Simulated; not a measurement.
OsSb2, response to strain

The parent structure is OsSb2 (space group Pnnm, No. 58; a = 5.955 Å, b = 6.688 Å, c = 3.205 Å). Axes: x, y, z lie along a, b, c of the conventional cell.

Strains are applied to the cell and any free atomic positions relax; under biaxial strain the out-of-plane vector relaxes too.

Levels (PAW): PBEsol (420 eV, no spin-orbit coupling); r2SCAN (500 eV, no spin-orbit coupling); HSE06 (420 eV, spin-orbit coupling left out).

Band gaps by level, all at the geometries relaxed with PBEsol:

```tsv
case	PBEsol	r2SCAN	HSE06
base	0.33 eV	0.53 eV	0.86 eV
biaxial strain +1.00 %, plane normal [001], relaxed out of plane	0.34 eV	…	0.88 eV
uniaxial strain ε_yy = +0.89 %	0.36 eV	…	0.89 eV
uniaxial strain ε_zz = +2.34 %	0.29 eV	0.47 eV	0.78 eV
```

Problem. What belongs in the blanks?

Solution. 
- biaxial strain +1.00 %, plane normal [001], relaxed out of plane, r2SCAN: 0.55 eV
- uniaxial strain ε_yy = +0.89 %, r2SCAN: 0.56 eV

Single points use the geometry relaxed with PBEsol. The hybrid gap comes from the SCF mesh plus the semilocal run's edge points and a few special points and is an upper bound. With Os and Sb present, leaving out spin-orbit coupling can change the band edges. No phonon test of stability was made. The zero or small gap of OsSb2 under uniaxial strain ε_zz = +2.34 % can change with the level of theory.
